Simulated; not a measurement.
Consider TaN in the rock salt structure (space group Fm-3m, No. 225; a = 4.4165 Å; relaxed with 0.1 eV smearing). Axes: x, y, z lie along the cube axes.

Method: PBE (plane waves to 420 eV, PAW, no spin-orbit coupling), earlier PAW set.

Before the change:

```
Item                Value
---------------  --------
Volume per atom  10.77 Å³
```

It is then changed as follows: uniaxial stress, 3 GPa tension along z, with the cell and atoms free to relax against it.

Question: How does this affect the secant Young's modulus along z?

Answer: The secant Young's modulus along z amounts to 650 GPa.

Question: Estimate the effect on the energy relative to the base.

Answer: The energy rises by 0.5 meV/atom.

Question: What does the calculation give for the volume per atom after the change?

Answer: The volume per atom grows by 0.03 Å³ to 10.80 Å³.

Question: What does the calculation give for the mean lateral Poisson ratio after the change?

Answer: The mean lateral Poisson ratio amounts to 0.16.

Load acts through the strain it causes; cell and atoms are relaxed under it. Beyond what the load breaks, stability against distortions was not tested. The final runs are not spin-polarised. This is not the structure that TaN has at room temperature and ambient pressure.

The program is a first-principles code.
